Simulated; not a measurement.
Base system: InPd in the CsCl type structure (space group Pm-3m, No. 221; a = 3.306 Å; relaxed with 0.1 eV smearing). Axes: x, y, z lie along the cube axes.

The values are results of PBE, PAW, 420 eV (without spin-orbit coupling), not measurements.

Perturbation: the cell is compressed by 2.00 % along z with no lateral relaxation; the atoms relax in the strained cell.

Q: Predict the stress tensor and what it implies for the stiffness.

A: Stress of the strained cell less that of the base (GPa, compression positive):
```
    2.2     0.0     0.0
    0.0     2.2     0.0
    0.0     0.0     2.7
```

Then −Δσ_ii/ε with ε = -0.0200 gives secant stiffness values (nonlinear terms included at this strain): C33 ≈ 137 GPa, C13 ≈ 109 GPa and C23 ≈ 109 GPa.

Stability against distortions was not tested. All final runs are without spin polarisation.
